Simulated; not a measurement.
```
CELL_PARAMETERS angstrom
      3.50361     0.00000     0.00000
     -1.75181     3.03422     0.00000
      0.00000     0.00000    41.78000
ATOMIC_POSITIONS crystal
  Te 0.66667 0.33333 0.21035
  Mo 0.33333 0.66667 0.25384
  Te 0.66667 0.33333 0.29723
  Te 0.00000 0.00000 0.37458
  Mo 0.66667 0.33333 0.41805
  Te 0.00000 0.00000 0.46136
  Te 0.33333 0.66667 0.53861
  Mo 0.00000 0.00000 0.58207
  Te 0.33333 0.66667 0.62538
  Te 0.66667 0.33333 0.70272
  Mo 0.33333 0.66667 0.74620
  Te 0.66667 0.33333 0.78962
```

Levels used, each named beside its values: PBE+D3(BJ) (plane waves to 420 eV, PAW); PBE+D3(BJ) with spin-orbit coupling (plane waves to 420 eV, PAW). Geometries and values that name no level are of the first. Values not marked SOC have no spin–orbit coupling; the runs are not spin-polarised. Its k-point mesh 9×9×1, Fermi–Dirac width 0.01 eV. A dipole correction is on.

Question: Name the layers and their stacking, and give its gap.

Answer: 4 layers of MoTe2, started at parallel, shifted by (1/3,2/3) (MoTe2 trigonal-prismatic (1H); facing atoms over hollows or bridges).
```
Quantity                                                                                                      Result
---------------------------------------------------------------------  ---------------------------------------------
step of the vacuum level across the stack (top less bottom)                                                 -0.24 eV
PBE gap over the mesh and listed points off it                         0.69 eV, indirect (lowest direct gap 0.94 eV)
valence and conduction edges under the vacuum level of the lower face                               4.70 and 4.01 eV
PBE+SOC gap at the same geometry                                                                             0.66 eV
```
